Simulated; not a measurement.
# BaHCl (P4/nmm, No. 129, 6 atoms in the cell; start COD 1534955)

Calculation: G0W0@PBEsol+SOC (unnamed code hard PAW, contour deformation, complete-basis limit, spin–orbit shift from PBEsol).

Numerical settings: largest k mesh 6×6×4 (not extrapolated in the mesh).

Cell (measured lattice):

```
CELL_PARAMETERS angstrom
      4.39400     0.00000     0.00000
      0.00000     4.39400     0.00000
      0.00000     0.00000     7.23800
ATOMIC_POSITIONS crystal
  Cl 0.50000 0.00000 0.65260
  Cl 0.00000 0.50000 0.34740
  Ba 0.50000 0.00000 0.20910
  Ba 0.00000 0.50000 0.79090
  H  0.00000 0.00000 0.00000
  H  0.50000 0.50000 0.00000
```

```yaml
band_gap: 5.41 eV
```

Note: spin–orbit coupling enters as the shift of the gap found with a semilocal functional; the file's cell can be that of a phase stable at another temperature; cell and atoms aren't relaxed at this level.

Computed values are for the static lattice.

Computing time: very roughly 110 core-minutes.
